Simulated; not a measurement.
**(SiC)2/(GaN)6 wurtzite (10-10) superlattice on AlN (SiC held in this type, which need not be the stable form)**

A (10-10) superlattice of 2 layers of SiC and 6 of GaN (both in the wurtzite type), in-plane lattice that of AlN; the cell holds Si4C4Ga12N12 (SiC held in this type, which need not be the stable form).

Method: PBE (plane waves to 420 eV, PAW). No spin–orbit coupling; PBE gaps are too small against experiment. Its k-point mesh 8×5×1, Fermi–Dirac width 0.01 eV.

- period: 22.41 Å
- in-plane lattice vector: 3.130 Å
- strain of bulk SiC held on this lattice, in plane and along the normal: +1.24 and -1.11 %, then -0.14 %
- strain of bulk GaN held on this lattice, in plane and along the normal: -2.73 and -4.30 %, then +2.30 %
- PBE gap of the superlattice over the mesh and listed points off it: 1.80 eV

```
CELL_PARAMETERS angstrom
      3.13023     0.00000     0.00000
      0.00000     5.01815     0.00000
      0.00000     0.00000    22.41003
ATOMIC_POSITIONS crystal
  Si 0.00000 0.98559 0.99944
  C  0.00000 0.35578 0.00334
  Si 0.50000 0.47985 0.04080
  C  0.50000 0.85700 0.03697
  Si 0.50000 0.97985 0.11770
  C  0.50000 0.35700 0.12153
  Si 0.00000 0.48559 0.15906
  C  0.00000 0.85578 0.15516
  Ga 0.00000 0.99333 0.23863
  N  0.00000 0.38624 0.23648
  Ga 0.50000 0.50306 0.28210
  N  0.50000 0.88765 0.28480
  Ga 0.50000 0.00203 0.36723
  N  0.50000 0.38710 0.36510
  Ga 0.00000 0.50298 0.40955
  N  0.00000 0.88740 0.41138
  Ga 0.00000 0.00257 0.49436
  N  0.00000 0.38734 0.49276
  Ga 0.50000 0.50271 0.53693
  N  0.50000 0.88735 0.53842
  Ga 0.50000 0.00271 0.62157
  N  0.50000 0.38735 0.62007
  Ga 0.00000 0.50257 0.66414
  N  0.00000 0.88734 0.66574
  Ga 0.00000 0.00298 0.74895
  N  0.00000 0.38740 0.74711
  Ga 0.50000 0.50203 0.79127
  N  0.50000 0.88710 0.79340
  Ga 0.50000 0.00306 0.87639
  N  0.50000 0.38765 0.87370
  Ga 0.00000 0.49333 0.91987
  N  0.00000 0.88624 0.92201
```
